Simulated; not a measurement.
## TiB2, point defects

Take a 12-atom supercell of TiB2 (space group P6/mmm, No. 191; a = 3.0318 Å, c = 3.2243 Å) at its relaxed geometry as the base.

One neutral defect a cell, atoms relaxed at fixed cell.

The values are results of DFT with PBE, PAW potentials and a 420 eV plane-wave cutoff, without spin-orbit coupling, earlier PAW set, not measurements.

| change | largest displacement of a host atom from its site in the perfect cell | pressure |
|---|---|---|
| perfect supercell | – | 0.0 GPa |
| Ga on a B site | [?] | [?] |
| C on a B site, slightly shaken start | 0.03 Å | -5.2 GPa |
| C on a B site, symmetric start | 0.03 Å | -5.2 GPa |

### Question
What belongs in the blanks?

### Answer

- Ga on a B site, largest displacement of a host atom from its site in the perfect cell: 0.16 Å
- Ga on a B site, pressure: 29.1 GPa

The cell is small, so the values are those of an ordered compound at a high defect concentration; dilute-limit values will differ. C on a B site ended in the same structure from the symmetric and the slightly shaken start; Ga started slightly shaken. The final runs are not spin-polarised.
